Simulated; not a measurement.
Band structure of the (001) slab of Sr (cut from a parent of space group no. 225; 2 atoms in the cell).

```xyz
2
Lattice="4.3670 0.0000 0.0000 -4.3670 4.3670 0.0000 0.0000 0.0000 15.0336" Properties=species:S:1:pos:R:3 pbc="T T T"
Sr     0.0000     0.0000     9.0336
Sr     2.1835     2.1835     6.0000
```

Computed with PBE (plane waves, PAW).

Settings: kpoints.mp_grid.grid = 7 7 1; hamiltonian.xc = pbe; hamiltonian.pseudopotentials = {kind: paw} (the program's default PAW files); scf.occupations.method = methfessel_paxton; scf.occupations.width = 0.05 eV; kpoints.band_path.path = [[0.5, 0.0, 0.0], [0.0, 0.0, 0.0], [0.0, 0.5, 0.0], [0.5, 0.0, 0.0]]; kpoints.band_path.npoints = 10.

The starting cell comes from a database of computed structures (which also holds hypothetical and non-ambient phases and stackings), without a prior relaxation at this level. The slab is cut from that crystal, and its faces are unrelaxed. Its lattice was rescaled in the plane by a random factor within 2.5 % of one.

Levels in eV from the Fermi level, bands 7 to 13:
```json
[
 {"point": "M", "7": "-19.06", "8": "-19.06", "9": "-0.15", "10": "-0.15", "11": "0.47", "12": "0.47", "13": "1.66"},
 {"point": "Γ", "7": "-19.00", "8": "-19.00", "9": "-3.03", "10": "-1.61", "11": "0.27", "12": "0.57", "13": "0.66"},
 {"point": "X", "7": "-19.00", "8": "-19.00", "9": "-1.05", "10": "-1.05", "11": "0.30", "12": "0.30", "13": "1.21"}
]
```

Keys are those of the program.
